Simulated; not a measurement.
Take AlP in the zinc blende structure (space group F-43m, No. 216) as the base.

```xyz
2
Lattice="0.0000 2.7393 2.7393 2.7393 0.0000 2.7393 2.7393 2.7393 0.0000" Properties=species:S:1:pos:R:3 pbc="T T T"
P      1.3697     1.3697     1.3697
Al     0.0000     0.0000     0.0000
```

Cartesian axes are those of the cell as printed.

The values are results of r2SCAN (plane waves to 500 eV, PAW, scalar-relativistic without spin-orbit coupling), not measurements.

Strains are applied to the cell and any free atomic positions relax; under biaxial strain the out-of-plane vector relaxes too.

One change was made to it. Results:

| quantity | base | after |
|---|---|---|
| energy relative to the base (free energy F) | 0 meV/atom | +1.6 meV/atom |
| smallest direct gap | 3.91 eV | 3.72 eV |

Which change produced these results?
(A) biaxial strain +0.78 %, plane normal [111], relaxed out of plane
(B) uniaxial strain ε_yy = +2.12 %
(C) tensor shear ε_xz = −1.01 %
(D) biaxial strain +1.86 %, plane normal [001], relaxed out of plane

A, biaxial strain +0.78 %, plane normal [111], relaxed out of plane. For comparison, the smallest direct gap in the other runs: tensor shear ε_xz = −1.01 % gives 3.79 eV; biaxial strain +1.86 %, plane normal [001], relaxed out of plane gives 3.62 eV; uniaxial strain ε_yy = +2.12 % gives 3.68 eV.

No phonon test of stability was made.

The program is a code for electronic structure.
